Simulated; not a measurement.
wurtzite AlN, (0001) cell, strained to GaN (held in plane at the lattice of GaN): strain +2.81 and +2.81 % in plane, -1.69 % along the normal after relaxing.

```yaml
crystal:
  lattice:
    - [3.21814, 0.00000, 0.00000]
    - [-1.60907, 2.78699, 0.00000]
    - [0.00000, 0.00000, 4.93347]
  atoms:
    - { symbol: Al, position: [0.33333, 0.66667, 0.99334] }
    - { symbol: N, position: [0.33333, 0.66667, 0.38266] }
    - { symbol: Al, position: [0.66667, 0.33333, 0.49334] }
    - { symbol: N, position: [0.66667, 0.33333, 0.88266] }
```

Values marked by level come from PBE (plane waves to 420 eV, PAW); r2SCAN (plane waves to 500 eV, PAW); PBE with spin-orbit coupling (plane waves to 420 eV, PAW); HSE06 (plane waves to 420 eV, PAW); HSE06 with spin-orbit coupling (plane waves to 420 eV, PAW). Geometries and values that name no level are of the first. Values not marked SOC have no spin–orbit coupling; PBE gaps are too small against experiment. Its k-point mesh 12×12×6, Fermi–Dirac width 0.01 eV. HSE06 ran on meshes of its own (9×9×4, 6×6×4); its edges and gaps are taken over the mesh and over extra points off it, mostly where PBE has its edges.

All levels ran on one geometry.

```
level         mesh    gap (eV)  valence edge over the mean potential (eV)  conduction edge (eV)
---------  -------  ----------  -----------------------------------------  --------------------
PBE        12×12×6        3.48                                       3.62                  7.10
r2SCAN     12×12×6        4.09                                       3.37                  7.46
HSE06        9×9×4  (withheld)                                 (withheld)            (withheld)
PBE+SOC    12×12×6        3.48                                       3.62                  7.10
HSE06+SOC    6×6×4  (withheld)                                 (withheld)            (withheld)
```

Task: Fill in the missing entries.

Result: 
- HSE06, gap (eV): 4.79
- HSE06, valence edge over the mean potential (eV): 2.72
- HSE06, conduction edge (eV): 7.51
- HSE06+SOC, gap (eV): 4.79
- HSE06+SOC, valence edge over the mean potential (eV): 2.72
- HSE06+SOC, conduction edge (eV): 7.51
